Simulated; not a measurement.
## Step by step: energy of one form of LaOF over another

This concerns the energy of one form of LaOF over another. The value is E(A) − E(B), in meV per atom.

A: LaOF (P4/nmm), 6 atoms in the cell; this is a cell from a database of computed structures that this text hasn't matched to a measured one.
```xyz
6
Lattice="4.0949 0.0000 0.0000 0.0000 4.0949 0.0000 0.0000 0.0000 5.8632" Properties=species:S:1:pos:R:3 pbc="T T T"
La     2.0474     0.0000     4.1874
La     0.0000     2.0474     1.6758
O      0.0000     0.0000     2.9316
O      2.0474     2.0474     2.9316
F      2.0474     2.0474     0.0000
F      0.0000     0.0000     0.0000
```

B: LaOF (R-3m), 6 atoms in the cell; this is a cell from a database of computed structures that this text hasn't matched to a measured one.
```
LaFO
1.0
   -2.03283     3.52097     0.00000
   -4.06567     0.00000     0.00000
   -2.03283     1.17366     6.79137
La O F
2 2 2
Direct
  0.74126   0.74126   0.77623
  0.25874   0.25874   0.22377
  0.62336   0.62336   0.12993
  0.37664   0.37664   0.87007
  0.87128   0.87128   0.38617
  0.12872   0.12872   0.61383
```

Method: PAW, neutral cells at 0 K with nuclei at rest, on structures from PBE. The program runs with its default PAW set. Other levels take these structures. The lattices are those relaxed with PBE, so at other levels the solids can be strained, which adds to the spread. A dispersion term (D3(BJ), or D4 for r2SCAN) was computed beside these levels and is taken off wherever the name lacks it. Spin-orbit coupling is left out.

Total energies of the cells in eV, at zero smearing width. They compare only within one column; the weights balance every element.

```tsv
cell	atoms	weight	r2SCAN	PBEsol
A: LaOF (P4/nmm)	6	+1	-15299.97198	-15057.67606
B: LaOF (R-3m)	6	−1	-15299.96973	-15057.66261
```

r2SCAN: (-15299.97198) − (-15299.96973) = -0.002 eV; dividing by 6 atoms gives 0 meV/atom.

PBEsol: (-15057.67606) − (-15057.66261) = -0.013 eV; dividing by 6 atoms gives -2 meV/atom.
